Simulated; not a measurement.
```xyz
16
Lattice="-0.0088 5.4990 5.4990 5.4990 -0.0088 5.4990 5.4990 5.4990 -0.0088" Properties=species:S:1:pos:R:3 pbc="T T T"
Ga    -0.0193    -0.0193    -0.0400
Ga     2.7611     2.7611     0.0072
Ga     2.7372     0.0504     2.8044
Ga     5.4798     2.7051     2.7258
Ga     0.0504     2.7372     2.8044
Ga     2.7051     5.4798     2.7258
Zn     2.7053     2.7053     5.4592
Ga     5.5495     5.5495     5.4823
P      1.3637     1.3637     1.3478
P      4.1290     4.1290     1.3751
P      4.1301     1.3857     4.1396
P      6.8627     4.0929     4.1088
P      1.3857     4.1301     4.1396
P      4.0929     6.8627     4.1088
S      4.1284     4.1284     6.8823
P      6.8847     6.8847     6.8752
```

The mixing enthalpy is taken against the end members in the zinc blende type, relaxed in the same cell and mesh.

Level of theory: PBE (plane waves to 420 eV, PAW). No spin–orbit coupling; PBE gaps are too small against experiment. Its k-point mesh 4×4×4, Fermi–Dirac width 0.01 eV.

Task: Give the composition and order of this alloy cell, and its volume, bond lengths, mixing enthalpy and gap.

Result: A 16-atom cell of (Ga,Zn)(P,S) started in the zinc blende structure, site fractions Ga 0.875, Zn 0.125, P 0.875, S 0.125, short-range order -0.14 in the first shell of the mixed sites (0 is random, a negative value favours unlike neighbours), space group R3m at the end, an ordered arrangement that its symmetry holds.
- volume per atom = 20.84 Å³
- Ga–P bonds = 2.377 Å on average, from 2.346 to 2.398 (25)
- Ga–S bonds = 2.449 Å on average, from 2.449 to 2.449 (3)
- P–Zn bonds = 2.348 Å on average, from 2.348 to 2.348 (3)
- S–Zn bonds = 2.465 Å on average, from 2.465 to 2.465 (1)
- mixing enthalpy per site of the first mixed sublattice = 61 meV
- departure of the mean lattice parameter from Vegard's line = under 0.15 %, inside the noise of the relaxations
- PBE gap over the mesh and listed points off it = 0.77 eV
